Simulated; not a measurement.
# A computed series for AlN: carrier doping

Base system: AlN in the wurtzite structure (space group P6_3mc, No. 186; a = 3.1138 Å, c = 4.9836 Å).

Carriers are added at fixed cell with a uniform background; the Fermi–Dirac width is that of 300 K.

The values are results of PBEsol, no SOC, not measurements.

Notes on the quantities. Fermi level from band edge: Fermi level relative to the doped band's edge (positive inside the band; to 0.05 eV).

```tsv
hole density (10^21 cm⁻³)	Fermi level from band edge (eV)
1.5	0.20
7	0.40
10	?
20	0.60
```

Task: Fit E_F = C n^s, fitted as a line in log–log form (a parabolic band gives s = 2/3) to the rows shown and predict the withheld row.

Result: Least squares on the printed values gives C = 0.17 eV, s = 0.43 (largest residual 0.01 eV); this predicts 0.45 eV, and the run gives 0.45 eV, in agreement.

Charged cell with a jellium background: band edges are those of the host's band count, energies are not comparable with the neutral cell, and many-body gap narrowing is missing. No phonon test of stability was made.
